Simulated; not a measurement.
wurtzite GaAs, (0001) cell, strained to GaAs +1.0% (GaAs held in this type, which need not be the stable form; held in plane at the lattice of GaAs strained by +1 %): strain +1.00 and +1.00 % in plane, -0.33 % along the normal after relaxing.

```xyz
4
Lattice="4.0901 0.0000 0.0000 -2.0450 3.5421 0.0000 0.0000 0.0000 6.6523" Properties=species:S:1:pos:R:3 pbc="T T T"
Ga     0.0000     2.3614     0.0009
As     0.0000     2.3614     2.5003
Ga     2.0450     1.1807     3.3271
As     2.0450     1.1807     5.8265
```

Levels used, each named beside its values: PBE (plane waves to 420 eV, PAW); HSE06 (plane waves to 420 eV, PAW); HSE06 with spin-orbit coupling (plane waves to 420 eV, PAW). Geometries and values that name no level are of the first. Values not marked SOC have no spin–orbit coupling; PBE gaps are too small against experiment. Its k-point mesh 6×6×3, Fermi–Dirac width 0.01 eV. HSE06 ran on meshes of its own (6×6×3); its edges and gaps are taken over the mesh and over extra points off it, mostly where PBE has its edges.

All levels ran on one geometry.

```
level       mesh  gap (eV)  valence edge over the mean potential (eV)  conduction edge (eV)
---------  -----  --------  -----------------------------------------  --------------------
HSE06      6×6×3      0.91                                       1.16                  2.07
HSE06+SOC  6×6×3      0.79                                       1.28                  2.07
```
